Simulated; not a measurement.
(CdSe)4/(CdTe)6 wurtzite (10-10) superlattice on CdTe (CdTe held in this type, which need not be the stable form), space group Pmc2_1.

```
CELL_PARAMETERS angstrom
      4.67520     0.00000     0.00000
      0.00000     7.66540     0.00000
      0.00000     0.00000    38.49661
ATOMIC_POSITIONS crystal
  Cd 0.00000 0.01502 0.00286
  Se 0.00000 0.37735 0.00404
  Cd 0.50000 0.51136 0.03217
  Se 0.50000 0.87728 0.02977
  Cd 0.50000 0.00930 0.09456
  Se 0.50000 0.37632 0.09696
  Cd 0.00000 0.50923 0.12488
  Se 0.00000 0.87556 0.12211
  Cd 0.00000 0.00923 0.18688
  Se 0.00000 0.37556 0.18965
  Cd 0.50000 0.50930 0.21720
  Se 0.50000 0.87632 0.21480
  Cd 0.50000 0.01136 0.27958
  Se 0.50000 0.37728 0.28198
  Cd 0.00000 0.51502 0.30890
  Se 0.00000 0.87735 0.30771
  Cd 0.00000 0.99152 0.37395
  Te 0.00000 0.36856 0.37732
  Cd 0.50000 0.49592 0.41176
  Te 0.50000 0.87032 0.40982
  Cd 0.50000 0.99705 0.47996
  Te 0.50000 0.37126 0.48171
  Cd 0.00000 0.49808 0.51635
  Te 0.00000 0.87233 0.51524
  Cd 0.00000 0.99850 0.58532
  Te 0.00000 0.37291 0.58637
  Cd 0.50000 0.49888 0.62127
  Te 0.50000 0.87325 0.62042
  Cd 0.50000 0.99888 0.69048
  Te 0.50000 0.37325 0.69133
  Cd 0.00000 0.49850 0.72643
  Te 0.00000 0.87291 0.72538
  Cd 0.00000 0.99808 0.79541
  Te 0.00000 0.37233 0.79651
  Cd 0.50000 0.49705 0.83179
  Te 0.50000 0.87126 0.83005
  Cd 0.50000 0.99592 0.89999
  Te 0.50000 0.37032 0.90194
  Cd 0.00000 0.49152 0.93780
  Te 0.00000 0.86856 0.93443
```

These are PBE (plane waves to 420 eV, PAW) values and carry that method's errors. Spin–orbit coupling is left out; with elements this heavy it can move edges by tenths of an eV. Its k-point mesh 5×3×1, Fermi–Dirac width 0.01 eV.

List the levels next to the gap at Γ of this cell's own (folded) zone, from the top of the valence band (the table ends after a fixed count of bands, which can cut a degenerate set).


```tsv
band	E − E_v (eV)
v4	-0.083
v3	-0.076
v2	-0.075
v1	0.000
c1	0.239
c2	0.963
c3	1.069
c4	1.613
```
